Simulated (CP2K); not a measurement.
## Several settings converged on a (100) slab of Ge2Pt (cut from a parent of space group no. 58; 6 atoms in the cell)

```yaml
crystal:
  lattice:
    - [6.20296, 0.00000, 0.00000]
    - [0.00000, 2.97979, 0.00000]
    - [0.00000, 0.00000, 18.80361]
  atoms:
    - { symbol: Ge, position: [0.37320, 0.00000, 0.52447] }
    - { symbol: Ge, position: [0.62680, 0.00000, 0.62773] }
    - { symbol: Ge, position: [0.12680, 0.50000, 0.37227] }
    - { symbol: Ge, position: [0.87320, 0.50000, 0.47553] }
    - { symbol: Pt, position: [0.00000, 0.00000, 0.57610] }
    - { symbol: Pt, position: [0.50000, 0.50000, 0.42390] }
```

Base method: PBEsol, GPW, DZVP-MOLOPT-SR-GTH basis, GTH-PBE potentials (GTH_POTENTIALS) in CP2K.

Base settings: CUTOFF = 500 Ry; REL_CUTOFF = 60 Ry; SMEAR/METHOD = FERMI_DIRAC; ELECTRONIC_TEMPERATURE = 1160.45 K; KPOINTS/SCHEME = MONKHORST-PACK 3 5 1; XC_FUNCTIONAL = PBE:PBESOL; Ge/BASIS_SET = DZVP-MOLOPT-SR-GTH-q4; Ge/POTENTIAL = GTH-PBE-q4; Pt/BASIS_SET = DZVP-MOLOPT-SR-GTH-q18; Pt/POTENTIAL = GTH-PBE-q18.

Core times come from one kind of shared machine, to one figure; runs under 30 s give none.

**The vacuum**

The mesh stays at the base's, so the ladder's end is converged at best in this setting alone.

Only quantities that move along the ladder and can be compared are tabulated; forces are left out, as grid noise moves with the cell.

| vacuum between outermost atoms (Å) | free energy less the last step's (meV/atom) | core time / last (rough) |
|---|---|---|
| 3.0 | -137.34 | – |
| 4.0 | -35.11 | – |
| 5.0 | -6.95 | – |
| 6.0 | -0.97 | – |
| 7.0 | -0.10 | – |
| 8.0 | -0.01 | – |
| 10.0 | 0.00 | – |
| 12.0 | 0.00 | 0.5 |
| 14.0 | 0.01 | 0.5 |
| 17.0 | 0.00 | 0.5 |
| 20.0 | 0.00 | 0.6 |
| 25.0 | 0.00 | 0.7 |
| 30.0 | 0.00 | 1 |

Smallest vacuum between outermost atoms (Å) that holds the free energy within 5 meV/atom of the last step, with all finer ones: 6.0; the step before is off by 7.0 meV/atom.

**The cutoff of the density grid**

The mesh stays at the base's, so the ladder's end is converged at best in this setting alone.

Only quantities that move along the ladder and can be compared are tabulated.

```tsv
CUTOFF	largest difference of a force vector from the last step's (eV/Å)	core time / last (rough)
250 Ry	0.040	–
300 Ry	0.007	–
350 Ry	0.012	–
420 Ry	0.006	0.4
500 Ry	0.001	0.5
600 Ry	0.001	0.5
750 Ry	0.000	1
1000 Ry	0.000	1
```

Coarsest CUTOFF that holds the forces within 0.02 eV/Å of the last step, with all finer ones: 300 Ry; the step before is off by 0.040 eV/Å.

On the base run: the starting cell comes from a database of computed structures (which also holds hypothetical and non-ambient phases and stackings), without a prior relaxation at this level. The slab is cut from that crystal, and its faces are unrelaxed. Its lattice was rescaled by up to half a per cent. Spin polarisation is off. Values carry the incompleteness of an atom-centred basis. The potentials were made for another functional than the one used. Without a gap this mesh is coarse (it stands for a supercell whose shortest in-plane vector is 15 Å).

Left out of this page: 1 run of the series outside the window shown, repeating another row's setting, or not comparable.
